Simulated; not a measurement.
Data:

End structure of the (11-21) surface of hcp Zn in its 1x1 cell, outermost plane spacing 0.64 Å in the ideal cut:

```
CELL_PARAMETERS angstrom
      4.56999     0.00000     0.00000
      2.28499     5.24390     0.00000
      0.00000     0.00000    26.50000
ATOMIC_POSITIONS crystal
  Zn 0.53069 0.66848 0.31270
  Zn 0.01896 0.24475 0.33071
  Zn 0.95420 0.80422 0.34784
  Zn 0.47305 0.33295 0.37716
  Zn 0.40286 0.89983 0.40244
  Zn 0.92142 0.44274 0.42602
  Zn 0.86936 0.96522 0.44978
  Zn 0.39670 0.49481 0.47504
  Zn 0.34088 0.02062 0.50003
  Zn 0.87109 0.54520 0.52473
  Zn 0.81542 0.07265 0.55043
  Zn 0.34556 0.59357 0.57388
  Zn 0.28325 0.13798 0.59774
  Zn 0.78670 0.70422 0.62273
  Zn 0.73866 0.23316 0.65242
  Zn 0.24381 0.79252 0.66892
  Zn 0.17935 0.36984 0.68743
```

Set-up: 17 atoms, 10.2 Å thick at the start (thin: gaps and levels are the slab's own); mesh 9x7x1; 0.1 eV smearing; dipole correction on; single point; no symmetry held, on the structure that PBE left; no spin, no spin-orbit, no U.

### Question
Estimate the work function of the top face that the program with r2SCAN, at the PBE geometry returns for this input.

### Answer
4.28 eV

### Question
Predict the surface energy (mean of both faces) from r2SCAN, at the PBE geometry.

### Answer
1.17 J/m²
